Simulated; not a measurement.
For CsCl-type SrTe (model structure), LDA (PAW) gives:

| Item | Result |
|---|---|
| lattice constant a | 3.965 Å |
| formation enthalpy | -1.574 eV/atom |

What does r²SCAN (plane waves, PAW) give for the same quantities?


- lattice constant a: 4.079 Å (rises by 2.9 %)
- formation enthalpy: -1.774 eV/atom (moves by -0.200 eV/atom)

Changes are worked out from the printed values.

Unless a cell is named, each level is at its own relaxed cell (LDA 31.17, r²SCAN 33.92 Å³/atom).

Levels without +SOC leave out spin–orbit coupling, which shifts energies and cells of such heavy elements.

The program's density-functional and Hartree–Fock values are scalar-relativistic unless marked +SOC, with PAW data made under PBE.

A model structure was made by putting elements into a prototype or built by hand; it is no filed structure, need not be a known phase, and can be a saddle point held by its symmetry.
